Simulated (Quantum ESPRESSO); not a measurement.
Quantum ESPRESSO 7.5, DFT, PBE, plane waves, PseudoDojo 0.5 standard norm-conserving PBE (local tails restored to the Coulomb form): unreconstructed Si(100) slab of 4 layers, 2x2, atoms displaced (Si16), unrelaxed, 16 atoms. Basis and mesh were picked for this test and aren't claimed converged.

| Item | Result |
|---|---|
| cell | 7.68, 7.68, 20.07 Å; 90, 90, 90° |
| distance to the nearest atom | 2.14 to 2.48 Å |
| task | scf |
| k mesh | 2×2×1 |
| ecutwfc | 36 Ry |
| ecutrho | 144 Ry |
| occupations | smearing |
| smearing | mv |
| degauss | 0.02 Ry |
| conv_thr | 1.6e-08 Ry |
| tprnfor | true |
| tstress | false |
| k-point pools (-nk) | 4 |
| diagonalization | david (default) |
| k-points computed | 4 |
| bands | 38 |
| electrons | 64 |
| G-vectors of the density | 233273 |
| FFT grid | 60×60×150 |

Settings of this run: mixing_mode = TF, mixing_beta = 0.1, mixing_ndim = 8; 8 ranks.

| SCF iteration | band solver's avg # of iterations (first pass) | estimated scf accuracy (Ry) |
|---|---|---|
| 1 | 2.2 | 0.62772926 |
| 2 | 1.0 | 0.56564441 |
| 3 | 2.0 | 0.06474573 |
| 4 | 4.5 | 0.06054189 |
| 5 | 1.0 | 0.03993481 |
| 6 | 1.0 | 0.01830414 |
| 7 | 1.2 | 0.01239988 |
| 8 | 2.0 | 0.00972841 |
| 9 | 1.0 | 0.00783648 |
| 10 | 1.0 | 0.00492307 |
| 11 | 1.2 | 0.00279376 |
| 12 | 3.0 | 0.00201452 |
| 13 | 3.0 | 0.00163764 |
| 14 | 1.5 | 0.00125647 |
| … | … | … |
| 28 | 2.0 | 0.00003857 |
| 29 | 1.0 | 0.00002388 |
| 30 | 1.0 | 0.00001458 |
| 31 | 2.0 | 0.00000472 |
| 32 | 2.0 | 0.00000366 |
| 33 | 1.0 | 0.00000286 |
| 34 | 2.5 | 0.00000133 |
| 35 | 1.0 | 0.00000111 |
| … | … | … |
| 47 | 1.8 | 0.00000005 |
| 48 | 1.0 | 0.00000005 |
| 49 | 1.0 | 0.00000004 |
| 50 | 2.0 | 0.00000003 |
| 51 | 2.0 | 0.00000002 |
| 52 | 1.0 | 0.00000002 |
| 53 | 2.0 | 0.00000002 |
| 54 | 2.5 | 0.00000001 |

It converged after 54 SCF iterations.

Question: The cycle is slow. Which setting should be changed?

Answer: One answer among several that fit: mixing_mode = plain (23 SCF iterations) or mixing_beta = 1 (26 SCF iterations), all else kept. The other changes of this size gave: mixing_beta = 0.7 (28); mixing_mode = local-TF (29); mixing_beta = 0.4 (30); mixing_beta = 0.2 (40). With more settings changed, the fewest of all runs of this system: mixing_mode = local-TF, mixing_beta = 0.7 (15). The first change moves the result by: energy equal as printed, forces (largest component) 0.11 meV/Å. Counts are of single runs.
